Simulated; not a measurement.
Ir under a change: biaxial strain +0.50 %, plane normal [001], relaxed out of plane

Take Ir in the fcc (Cu type) structure (space group Fm-3m, No. 225; a = 3.8716 Å; relaxed with 0.1 eV smearing) as the base. Axes: x, y, z lie along the cube axes.

Now apply this change: biaxial strain +0.50 %, plane normal [001], relaxed out of plane (Cartesian); in-plane vectors clamped, the third vector and the atoms free.

Computed with plane-wave PAW DFT at the PBE level (unnamed code 420 eV), scalar-relativistic without spin-orbit coupling. Γ-centred 29×29×29 mesh, Fermi–Dirac width 0.1 eV.

| quantity | base | changed | shift |
|---|---|---|---|
| volume per atom | 14.51 Å³ | 14.60 Å³ | +0.09 Å³ |
| space group | Fm-3m (No. 225) | I4/mmm (No. 139) | – |
| shortest interatomic distance | 2.738 Å | 2.739 Å | +0.0015 Å |
| energy relative to the base (free energy F) | 0 meV/atom | +1.4 meV/atom | +1.4 meV/atom |
| pressure (mean of the normal stresses, compression positive) | 0.0 GPa | -2.1 GPa | -2.1 GPa |
| band gap | zero | zero | – |
| out-of-plane strain | – | -0.39 % | – |
| mean in-plane stress (compression positive) | – | -3.1 GPa | – |

Final structure (turned so that z lies along the plane normal):

```
Ir
1.0
    2.75130     0.00000     0.00000
    0.00000     2.75130     0.00000
    1.37565    -1.37565     1.92823
Ir
1
Direct
  0.00000   0.00000   0.00000
```

Whether these cells are dynamically stable was not tested. The final runs are not spin-polarised.
